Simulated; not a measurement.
A 65-atom cell of Be on the B site + 1 H in zinc-blende BAs, charge 0, off equilibrium (a step of a relaxation). Level of theory: PBE, PAW (plane waves to 420 eV). 2×2×2 shifted k-points, no spin polarisation. The relaxation began from host sites, with small random moves. Other starts of this defect can end lower.

```
65
Lattice="9.619 0.000 0.000 0.000 0.000 -9.619 0.000 9.619 0.000" Properties=species:S:1:pos:R:3 pbc="T T T"
Be    -0.204     0.243     0.191
B      0.001     2.442    -2.433
B      2.436     2.439     0.009
B      2.428     0.041    -2.416
As     1.208     3.613    -1.202
As     1.199     1.221    -3.615
As     3.620     1.227    -1.192
As     3.613     3.615    -3.613
B      0.011     4.823     0.000
B     -0.005     7.180    -2.465
B      2.470     7.164    -0.008
B      2.409     4.809    -2.411
As     1.366     8.252    -1.364
As     1.208     5.997    -3.640
As     3.644     5.987    -1.207
As     3.620     8.431    -3.617
B      0.010     0.009    -4.815
B      0.012     2.441    -7.191
B      2.405     2.421    -4.814
B      2.429     0.025    -7.203
As     1.196     3.631    -6.007
As     1.282     1.279    -8.355
As     3.620     1.212    -6.001
As     3.627     3.636    -8.421
B      0.003     4.822    -4.821
B      0.000     7.218    -7.199
B      2.411     7.226    -4.818
B      2.405     4.823    -7.220
As     1.212     8.432    -6.019
As     1.206     6.025    -8.421
As     3.613     6.026    -6.023
As     3.620     8.430    -8.419
B      4.814     0.014    -0.001
B      4.821     2.422    -2.411
B      7.199     2.441    -0.021
B      7.207     0.020    -2.428
As     6.012     3.631    -1.196
As     6.007     1.210    -3.620
As     8.363     1.284    -1.282
As     8.425     3.636    -3.624
B      4.828     4.818     0.001
B      4.818     7.223    -2.405
B      7.202     7.217    -0.001
B      7.219     4.824    -2.406
As     6.021     8.436    -1.208
As     6.018     6.024    -3.611
As     8.421     6.021    -1.196
As     8.418     8.431    -3.616
B      4.806     0.017    -4.804
B      4.813     2.417    -7.218
B      7.215     2.422    -4.810
B      7.187     0.004    -7.176
As     6.016     3.620    -6.018
As     6.013     1.220    -8.423
As     8.419     1.217    -6.008
As     8.427     3.617    -8.419
B      4.812     4.822    -4.816
B      4.819     7.230    -7.216
B      7.217     7.222    -4.814
B      7.222     4.821    -7.219
As     6.000     8.437    -5.991
As     6.012     6.018    -8.424
As     8.428     6.017    -6.011
As     8.343     8.382    -8.344
H      0.344    -1.046    -0.251
```

Task: Which atoms (counted from 1) feel the largest forces, and how much energy is released by the end of this relaxation?

Result: 
```csv
atom,Fx,Fy,Fz,size (eV/Å)
Be1,0.49,-0.23,-0.28,0.61
H65,-0.21,0.16,0.19,0.33
As22,-0.20,0.02,-0.04,0.20
B52,-0.10,0.14,-0.05,0.18
```
Relaxation lowers the energy by 0.13 eV.
